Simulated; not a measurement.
Response to strain in AgI

Consider AgI in the rock salt structure (space group Fm-3m, No. 225; a = 6.158 Å; a model cell, its experimental status unchecked). Axes: x, y, z lie along the cube axes.

Strains are applied to the cell and any free atomic positions relax; under stress the whole cell relaxes.

Level of theory: PBE (PAW, no SOC).

For the base:

```
Item       Result
--------  -------
Band gap  0.72 eV
```

Q: The aim is a band gap between 0.34 eV and 0.40 eV. Which of these changes reaches it?
A. uniaxial strain ε_yy = +1.23 %
B. uniaxial stress, 3 GPa compression along x
C. isotropic strain −0.70 %
D. uniaxial stress, 8 GPa compression along x
E. isotropic strain +3.29 %

A: B, uniaxial stress, 3 GPa compression along x. It gives 0.36 eV; uniaxial strain ε_yy = +1.23 % gives 0.71 eV; isotropic strain +3.29 % gives 0.93 eV; uniaxial stress, 8 GPa compression along x gives 0.45 eV; isotropic strain −0.70 % gives 0.67 eV. Changes not listed may reach it too

Spin-orbit coupling, missing from the scalar runs, can matter with I. Stability under load was not tested beyond the relaxation. This is not the structure that AgI has at room temperature and ambient pressure.
